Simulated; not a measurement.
The reference is OsSb2 (space group Pnnm, No. 58; a = 5.9546 Å, b = 6.6881 Å, c = 3.2045 Å). Axes: x, y, z lie along a, b, c of the conventional cell.

Modification: biaxial strain +1.00 %, plane normal [001], relaxed out of plane (Cartesian); in-plane vectors clamped, the third vector and the atoms free.

Levels (PAW): PBEsol (420 eV, scalar-relativistic without spin-orbit coupling); r2SCAN (500 eV, scalar-relativistic without spin-orbit coupling); HSE06 (420 eV, no spin-orbit coupling).

One geometry, relaxed with PBEsol, under each level:

```csv
level,band gap,lowest conduction level above the VBM at special points,pressure
PBEsol,0.34 eV,Z 1.08 eV; T 1.12 eV; R 1.14 eV; U 1.52 eV,-2.37 GPa
r2SCAN,0.55 eV,Z 1.32 eV; T 1.38 eV; R 1.44 eV; U 1.82 eV,0.10 GPa
HSE06,0.88 eV,Z 1.77 eV; T 1.83 eV; R 1.93 eV; Γ 3.05 eV,–
```

Single points use the geometry relaxed with PBEsol. Their cutoffs differ, which shifts pressures a little. HSE06 was sampled on its mesh, a few special points and the semilocal edge points, so its gap is an upper bound. Spin-orbit coupling, missing from the scalar runs, can matter with Os and Sb. No phonon test of stability was made.
